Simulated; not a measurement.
Base system: SnSe2 in the CdI2 type structure (space group P-3m1, No. 164; a = 3.826 Å, c = 6.231 Å; layered, stacked along the Cartesian z axis).

The values are results of DFT with r2SCAN+rVV10, PAW potentials and a 500 eV plane-wave cutoff, no spin-orbit coupling, not measurements.

Base values:

| Property | Result |
|---|---|
| Band gap | 0.94 eV |
| Volume per atom | 26.33 Å³ |
| Gap character | indirect, K–Γ (71 % along) → k = (0, -1/2, 1/3) in the run's primitive reciprocal basis |

Modification: hydrostatic tension (pressure −1 GPa).

**Question.** Predict the new band gap and volume per atom.

**Answer.** The band gap goes up by 0.06 eV (0.94 eV → 1.00 eV); the volume per atom grows by 1.58 Å³ to 27.91 Å³. The gap stays indirect, with the conduction-band minimum on the L–M line before and after. The band edges are the extremes among the sampled mesh and path points, so their exact positions are approximate.

Load acts through the strain it causes; cell and atoms are relaxed under it. No phonon test of stability was made.
